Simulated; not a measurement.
A computed series for BN: response to strain

Consider BN in the wurtzite structure (space group P6_3mc, No. 186; a = 2.541 Å, c = 4.203 Å). Axes: x lies along a and z along c of the hexagonal cell.

Strains are applied to the cell and any free atomic positions relax.

The values are results of PBEsol (plane waves to 420 eV, PAW, spin-orbit coupling left out), not measurements.

| change | electron mass | hole mass | shortest interatomic distance |
|---|---|---|---|
| base | 0.30 mₑ along c, 0.50 mₑ across (at K) | – | 1.559 Å |
| uniaxial strain ε_xx = +0.60 % | 0.30 mₑ along z, 0.50 mₑ across (off the special points) | 0.36 mₑ along y, 1.3 mₑ across (at Γ) | 1.560 Å |
| uniaxial strain ε_xx = +1.20 % | – | 0.36 mₑ along y, 1.3 mₑ across (at Γ) | 1.561 Å |
| uniaxial strain ε_xx = +1.80 % | 0.31 mₑ along z, 0.53 mₑ across (off the special points) | 0.36 mₑ along y, 1.3 mₑ across (at Γ) | 1.561 Å |
| uniaxial strain ε_xx = +2.40 % | 0.30 mₑ along z, 0.51 mₑ across (off the special points) | 1.1 mₑ along x, 0.37 mₑ along y, 1.3 mₑ along z (at Γ) | 1.562 Å |
| uniaxial strain ε_xx = +3.00 % | 0.30 mₑ along z, 0.53 mₑ across (off the special points) | 1.2 mₑ along x, 0.37 mₑ along y, 1.3 mₑ along z (at Γ) | 1.563 Å |

The levels and masses belong to the bands next to the band gap. Effective masses come from finite differences of ±0.01 Å⁻¹. The electron masses go up and down by a few hundredths of mₑ between rows, and the heavy hole mass along x by more, so no trend with strain should be read from either. Stability against distortions was not tested. Labels are those of the standard path for the cell's own space group. Strain along x lowers it to Cmc2_1, in which the former K point is no special point: at +2.40 %, "off the special points" means the mesh point (1/3, 1/3, 0), the same as K in the unstrained cell.

The program is a code for electronic structure.
